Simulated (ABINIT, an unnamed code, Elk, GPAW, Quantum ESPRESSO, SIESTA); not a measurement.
One structure in several programs: CuNiO2 (C2/m, 4 atoms in the cell)

Self-consistent single point.

```
CuNiO2
1.0
    2.70601    -1.41131     0.00000
    2.70601     1.41131     0.00000
   -2.68483     0.00000     4.92926
Cu Ni O
1 1 2
Direct
  0.00000   0.00000   0.00000
  0.00000   0.00000   0.50000
  0.57092   0.57092   0.26870
  0.42908   0.42908   0.73130
```
Moments meant for the start (each program seeds them in its own way; μB, in the order of the atoms Cu Ni O O): 1.0 2.0 0.0 0.0.

All programs got the same cell, k-point mesh and kind of occupations, and the same starting moments (in the unnamed code's words: kpoints.mp_grid.grid = 8 8 4; magnetization.spin_polarized = true; scf.occupations.method = fermi_dirac; scf.occupations.width = 0.01 Ry); potentials, basis and cutoffs are each program's usual ones.

```json
[
 {"code": "SIESTA", "model": "LDA PW92, numerical atomic orbitals DZP, PseudoDojo LDA standard norm-conserving potentials (rewritten from UPF to PSML)", "pressure (GPa)": "-13.52", "largest force (eV/Å)": "0.951", "size of the net moment (μB/atom)": "0.26", "k-points": "150", "cutoff": "grid 350 Ry"},
 {"code": "GPAW", "model": "LDA (Perdew-Wang 92), GPAW PAW datasets LDA (gpaw-data 1.0.1)", "pressure (GPa)": "–", "largest force (eV/Å)": "0.804", "size of the net moment (μB/atom)": "0.25", "k-points": "78", "cutoff": "900 eV"},
 {"code": "Quantum ESPRESSO", "model": "LDA (PZ), GBRV 1.5 ultrasoft (LDA) pseudopotentials", "pressure (GPa)": "-10.76", "largest force (eV/Å)": "0.755", "size of the net moment (μB/atom)": "0.24", "k-points": "78", "cutoff": "50 Ry"},
 {"code": "ABINIT", "model": "LDA (PW92), PAW (JTH v2.0 LDA PAW)", "pressure (GPa)": "-15.27", "largest force (eV/Å)": "0.726", "size of the net moment (μB/atom)": "0.25", "k-points": "78", "cutoff": "60 Ry"},
 {"code": "unnamed code", "model": "LDA (PW92), PAW files made with PBE", "pressure (GPa)": "-11.61", "largest force (eV/Å)": "0.714", "size of the net moment (μB/atom)": "0.25", "k-points": "78", "cutoff": "default"},
 {"code": "Elk", "model": "LDA (PW92), all-electron FP-LAPW, Elk's shipped species files, default APW+lo basis", "pressure (GPa)": "–", "largest force (eV/Å)": "–", "size of the net moment (μB/atom)": "0.25", "k-points": "78", "cutoff": "rgkmax 7"}
]
```

A dash marks a value that a program does not give, or that is left out as unsure.

The spread over the programs that give each value: pressure within 4.51 GPa; largest force within 0.237 eV/Å; size of the net moment within 0.02 μB/atom.

The starting cell comes from a database of computed structures (which also holds hypothetical and non-ambient phases and stackings), without a prior relaxation at this level. Its lattice was rescaled by a random factor within 2.5 % of one. On the unnamed code's run: Cu and Ni started with parallel moments, but the one on Cu was not kept: it ended small and opposite to Ni's (-0.18 against 1.01 μB). No other starting order was tried. In the base run, with a pressure of about -11 GPa the cell is away from its equilibrium volume at this level.

Q: Why do the programs differ, and what cannot be compared?

A: Differences of this kind can come from the potentials, where these differ, and from what each basis and cutoff leave unconverged. The valence holds different numbers of electrons (SIESTA 49, GPAW 39, Quantum ESPRESSO 49, ABINIT 49, the unnamed code 49). The zero of total energies and Fermi levels follows the potentials and each program's conventions, so they are not compared here. SIESTA uses small atom-centred bases, whose incompleteness enters pressures, forces and empty levels differently from a plane-wave cutoff. Elk treats all electrons, but the usual bases taken here (sphere radii, linearisation, local orbitals, empty states) were not tested for convergence, so the values are no reference for the others. The unnamed code's pressure is given at a fixed set of plane waves, as the other plane-wave codes print theirs; with its correction for the finite basis it is -10.97 GPa (the shift of 0.64 GPa shows how far the cutoff is from converged). The smearing widths agree to well under one per cent, so they do not explain the differences. The pressure of GPAW is left out: its cutoff lies under the one at which its stress was checked. The same LDA comes in different parametrisations, which differ slightly. Site moments depend on each program's spheres or projections; the total moment of the cell does not. The programs reduce the same mesh by symmetry to different extents, which changes the work and not the result. In the pressure, SIESTA (by 1.92) and ABINIT (by 3.66) lie more than 1 GPa from the median of the plane-wave programs. In the force vectors, SIESTA (by 0.280) lies more than 0.08 eV/Å from the median of the plane-wave programs.

Left out of this page: FLEUR (with a known weakness of the program).

Keys are those of the unnamed code.
